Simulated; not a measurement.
Take BeTe in the zinc blende structure (space group F-43m, No. 216; a = 5.664 Å) as the base. Axes: x, y, z lie along the cube axes.

All numbers come from PBE (plane waves to 420 eV, PAW, scalar-relativistic without spin-orbit coupling).

Strains are applied to the cell and any free atomic positions relax.

One change was made to it. Results:

```csv
quantity,base,after
smallest direct gap,3.64 eV,3.41 eV
band gap,2.03 eV,1.91 eV
```

What was done to the base?
(A) tensor shear ε_xy = +0.57 %
(B) tensor shear ε_xy = +0.29 %
(C) tensor shear ε_xy = +2.00 %
(D) tensor shear ε_xy = +1.14 %

D, tensor shear ε_xy = +1.14 %. For comparison, the band gap in the other runs: tensor shear ε_xy = +2.00 % gives 1.78 eV; tensor shear ε_xy = +0.57 % gives 1.98 eV; tensor shear ε_xy = +0.29 % gives 2.00 eV.

Spin-orbit coupling, missing from the scalar runs, can matter with Te. Whether these cells are dynamically stable was not tested.

The program is an electronic-structure code.
